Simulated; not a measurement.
A self-consistent single point of Cs₂LiBiI₆ (Fm-3m, 10 atoms in the cell) with the unnamed code.

Method of the run: HSE06-D3BJ, default PAW files made with PBE (plane waves; the unnamed code).

```
Cs2LiBiI6
1.0
    0.00000     6.10585     6.10585
    6.10585     0.00000     6.10585
    6.10585     6.10585     0.00000
Cs Li Bi I
2 1 1 6
Cartesian
  9.15878   9.15878   9.15878
  3.05293   3.05293   3.05293
  6.10585   6.10585   6.10585
  0.00000   0.00000   0.00000
  3.09237   6.10585   6.10585
  9.11933   6.10585   6.10585
  6.10585   3.09237   6.10585
  6.10585   9.11933   6.10585
  6.10585   6.10585   3.09237
  6.10585   6.10585   9.11933
```

Reference input (self-consistent single point, DFT, LDA (PW92), plane waves, default PAW files made with PBE): basis.ecutwfc = 420 eV; kpoints.mp_grid.grid = 4 4 4; hamiltonian.xc = lda; hamiltonian.pseudopotentials = {kind: paw} (the program's default PAW files); scf.occupations.method = fixed. This run's input differs from it in these lines:

Unnamed-code input:
```diff
@@ -20,5 +20,6 @@
   mp_grid:
-    grid: [4, 4, 4]
+    grid: [2, 2, 2]
 hamiltonian:
-  xc: lda
+  xc: hse06
+  dispersion: d3bj
   pseudopotentials:
```

The program printed (abridged):

```
   [... inner SCF lines left out ...]
SCF 1 stopped early in 3 iterations: F = -69034.228752 eV  dr2 = 1.50e-4
Functional: x = pbe(κ = 0.804, μ = 0.2195149727645171) + 0.25 (exact − pbe) at short range (hse, ω = 0.20786987370883472 Å⁻¹), c = pbe(β = 0.06672455060314922); HSE06 as pw.x's `hse` composes it (authors' and Libxc's form: `xc: wpbeh`)
Exchange kernel: α = 0.2500, screened, ω = 0.2079 Å⁻¹, Wigner–Seitz truncation, v(0) = 1035.6825 eV·Å³, q-mesh 2×2×2, nearest image of the exchange supercell L = 17.27 Å, pair-density grid 32×32×32, without the augmentation charges, whose exchange [...]
SCF 2 stopped early in 7 iterations: F = -69076.492264 eV  dr2 = 2.56e-6
hybrid outer 1: dexx = +1.742e-2 eV, tail = 5.02e-5 eV
Exchange kernel: α = 0.2500, screened, ω = 0.2079 Å⁻¹, Wigner–Seitz truncation, v(0) = 1035.6825 eV·Å³, q-mesh 2×2×2, nearest image of the exchange supercell L = 17.27 Å, pair-density grid 32×32×32, without the augmentation charges, whose exchange [...]
SCF 3 converged in 4 iterations: F = -69076.491872 eV  dr2 = 1.51e-9
hybrid outer 2: dexx = +7.479e-7 eV, tail = 1.80e-8 eV, Δε = 2.91e-3 eV (about 6.93e-5 eV left of the loop's levels), ΔF = 7.33e-3 eV/Å (tail 8.36e-4)
hybrid SCF converged: 2 outer / 11 inner (+3 warm-up), last move |dexx| = 7.48e-7 eV, tail = 1.80e-8 eV
Stability not checked (fock_operator)
Free energy (F): -69076.491872 eV
Frozen-core exchange: fock
Internal energy: -69076.491872 eV  (E = F + TS)
E sigma→0 (E₀):  -69076.491872 eV
Fermi energy:    2.930025 eV
--- Forces (eV/Å), atoms counted from 1 ---
  atom   1  Cs    -0.00000000     0.00000000     0.00000000
  atom   2  Cs     0.00000000     0.00000000    -0.00000000
  atom   3  Li     0.00000000    -0.00000000     0.00000000
  atom   4  Bi     0.00000000    -0.00000000    -0.00000000
   [... lines left out ...]
  atom  10  I     -0.00000000     0.00000000     0.15953321
--- Stress (GPa, compression-positive) ---
       -1.488674       0.000000       0.000000
        0.000000      -1.488674       0.000000
       -0.000000       0.000000      -1.488674
  P = ⅓ Tr σ = -1.4887 GPa (-14.887 kbar)
  The stress holds the Pulay correction. Without it, at fixed plane waves, as pw.x and ABINIT print it: P = -1.5030 GPa
```

The run converged, with 14 iterations in all over 3 SCF loops. Against the reference run the pressure goes from -2.00 to -1.49 GPa, the largest force goes from 0.131 to 0.160 eV/Å and the gap on the mesh goes from 1.805 to 2.732 eV.

The starting cell comes from a database of computed structures (which also holds hypothetical and non-ambient phases and stackings), without a prior relaxation at this level. Spin-orbit coupling is off. The unnamed code's pressure includes its estimate of the finite-basis (Pulay) stress.

Cost on one core of a shared machine: roughly 4 min.
